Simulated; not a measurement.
# Cubic perovskite PbTiO3 (cubic high-temperature phase)

Level of theory: HSE06 (plane waves, PAW).

Settings: plane-wave cutoff 460 eV, 6×6×6 k mesh, Fermi–Dirac smearing 0.01 eV, no spin polarisation, scalar-relativistic PAW data made under PBE.

Cell (relaxed at this level):

```
PbTiO3
1.0
    3.92262     0.00000     0.00000
    0.00000     3.92262     0.00000
    0.00000     0.00000     3.92262
Ti Pb O
1 1 3
Direct
  0.50000   0.50000   0.50000
  0.00000   0.00000   0.00000
  0.50000   0.00000   0.50000
  0.00000   0.50000   0.50000
  0.50000   0.50000   0.00000
```

| Quantity | Result |
|---|---|
| bulk modulus B0 | 197 GPa |
| band gap | 2.72 eV (on the SCF k mesh) |
| smallest direct gap on the k points sampled | 2.73 eV |
| Γ–Γ gap | 4.18 eV |
| pressure derivative B′ of the bulk modulus | 4.3 |

Note: the relaxation could not lower the start's symmetry, so the cell can be a saddle point above a distorted one.

Spin–orbit coupling is not included; with these elements it can move the gap by several tenths of an eV or more.

Computed values are for the static lattice.

It cost roughly 9 core-minutes of CPU time.
